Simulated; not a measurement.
TiO2: response to strain

Start from TiO₂ in the rutile structure (space group P4_2/mnm, No. 136; a = 4.597 Å, c = 2.954 Å). Axes: x, y, z lie along a, b, c of the conventional cell.

Strains are applied to the cell and any free atomic positions relax; under biaxial strain the out-of-plane vector relaxes too.

Computed with plane-wave PAW DFT at the r2SCAN level (unnamed code 500 eV), scalar-relativistic without spin-orbit coupling.

| change | band gap | electron mass | width of the top valence band |
|---|---|---|---|
| base | 2.22 eV | 0.58 mₑ along c, 1.2 mₑ across (at Γ) | 1.66 eV |
| biaxial strain −2.05 %, plane normal [001], relaxed out of plane | 2.24 eV | 0.60 mₑ out of plane, 1.2 mₑ in plane (at Γ) | 1.69 eV |
| biaxial strain +0.63 %, plane normal [001], relaxed out of plane | 2.23 eV | 0.58 mₑ out of plane, 1.2 mₑ in plane (at Γ) | 1.63 eV |
| isotropic strain −2.43 % | 2.33 eV | 0.53 mₑ along c, 1.1 mₑ across (at Γ) | 1.78 eV |

Effective masses come from finite differences of ±0.01 Å⁻¹. Whether these cells are dynamically stable was not tested. All final runs are without spin polarisation.
